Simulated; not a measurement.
A 97-atom cell of O interstitial started as a split pair with O in monoclinic ZrO2, charge −1, off equilibrium (a step of a relaxation). Method: PBE, PAW (plane waves to 420 eV). 2×2×2 shifted k-points, spin-polarised from a moment of 1 μB. The relaxation began from the geometry relaxed at the charge before, with small random moves. Other starts of this defect can end lower.

```
97
Lattice="10.379 0.000 -0.006 0.000 10.484 0.000 -1.801 0.000 10.606" Properties=species:S:1:pos:R:3 pbc="T T T"
Zr     1.202     0.220     1.183
Zr     0.718     2.412     3.773
Zr     3.473     2.861     1.571
Zr     3.027     4.991     4.205
O     -0.011     1.800     1.841
O      1.448     3.843     5.201
O      1.888     3.961     2.551
O      2.344     1.278     2.799
O      2.797     1.325     0.192
O      4.265     3.522     3.467
O      4.700     4.338     0.811
Zr     0.365     0.282     6.400
Zr    -0.107     2.352     9.153
Zr     2.599     2.857     6.866
Zr     2.134     5.010     9.503
O     -1.379     0.934     9.960
O     -0.981     1.517     7.423
O      0.561     3.901    10.511
O      0.990     3.970     7.851
O      1.472     1.315     8.092
O      1.949     1.339     5.436
O      3.380     3.559     8.746
O      3.832     4.326     6.100
Zr     1.256     5.465     1.118
Zr     0.772     7.570     3.784
Zr     3.501     8.098     1.542
Zr     3.006    10.219     4.196
O     -0.418     6.089     4.531
O      0.031     6.948     1.847
O      1.492     9.052     5.222
O      1.898     9.185     2.546
O      2.377     6.503     2.791
O      2.826     6.601     0.135
O      4.271     8.803     3.431
O      4.718     9.575     0.782
Zr     0.349     5.459     6.435
Zr    -0.110     7.668     9.064
Zr     2.592     8.074     6.858
Zr     2.127    10.263     9.482
O     -1.321     6.165     9.786
O     -0.875     6.962     7.137
O      0.517     9.161    10.514
O      1.010     9.235     7.832
O      1.460     6.512     8.099
O      1.919     6.524     5.461
O      3.360     8.766     8.761
O      3.789     9.557     6.080
Zr     6.428     0.230     1.097
Zr     5.949     2.368     3.757
Zr     8.632     2.919     1.466
Zr     8.211     5.036     4.158
O      4.699     0.897     4.469
O      5.213     1.704     1.860
O      6.690     3.864     5.130
O      7.067     3.966     2.481
O      7.642     1.332     2.795
O      7.995     1.378     0.127
O      9.471     3.652     3.319
O      9.910     4.345     0.718
Zr     5.501     0.190     6.386
Zr     5.071     2.374     9.036
Zr     7.837     2.770     6.823
Zr     7.358     5.019     9.429
O      3.853     0.912     9.786
O      4.321     1.716     7.132
O      5.751     3.926    10.411
O      6.257     3.936     7.752
O      6.659     1.246     8.074
O      7.058     1.321     5.407
O      8.587     3.543     8.710
O      9.010     4.291     6.087
Zr     6.402     5.497     1.089
Zr     5.999     7.692     3.755
Zr     8.676     8.062     1.536
Zr     8.383    10.317     4.148
O      4.777     6.158     4.476
O      5.231     7.000     1.829
O      6.758     9.182     5.137
O      7.161     9.277     2.505
O      7.531     6.503     2.746
O      8.013     6.586     0.095
O      9.325     8.558     3.511
O      9.873     9.591     0.879
Zr     5.535     5.475     6.381
Zr     5.086     7.636     9.044
Zr     7.798     8.111     6.796
Zr     7.339    10.255     9.499
O      3.842     6.169     9.799
O      4.319     6.930     7.155
O      5.759     9.137    10.457
O      6.202     9.185     7.788
O      6.690     6.521     8.039
O      7.127     6.595     5.410
O      8.556     8.802     8.720
O      9.093     9.607     6.028
O     -0.756     1.644     5.062
O      0.066     0.259     3.923
```

Task: Which atoms (counted from 1) feel the largest forces, and how much energy is released by the end of this relaxation?

Result: 
```tsv
atom	Fx	Fy	Fz	size (eV/Å)
Zr27	-1.01	0.86	-0.33	1.37
Zr1	-0.34	0.81	1.03	1.36
Zr2	-0.51	-1.14	-0.44	1.32
Zr50	0.86	-0.49	0.85	1.30
Zr12	-0.62	0.23	-1.01	1.21
Zr51	0.30	-1.07	0.15	1.12
```
Relaxation lowers the energy by 0.51 eV.
